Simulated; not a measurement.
**Thickness series in ZrS2**

Start from ZrS2 in the CdI2 type structure (space group P-3m1, No. 164; a = 3.578 Å, c = 5.540 Å; layered, stacked along the Cartesian z axis).

Free-standing slabs (3 atom(s) a layer) normal to the stacking axis with 15 Å of vacuum; in-plane cell relaxed.

Calculations: PBEsol-D3(BJ), without spin-orbit coupling.

Candidates:
(a) 3 layers
(b) 1 layer
(c) 2 layers

Before the change:

The band gap comes out as 0.29 eV.

**Question.** Order them by band gap, highest first.

**Answer.** (b) 1 layer (0.94 eV), (c) 2 layers (0.82 eV), (a) 3 layers (0.76 eV)

Stability against distortions was not tested. A zero or small gap of ZrS2 can be the functional's error rather than a property of the material.
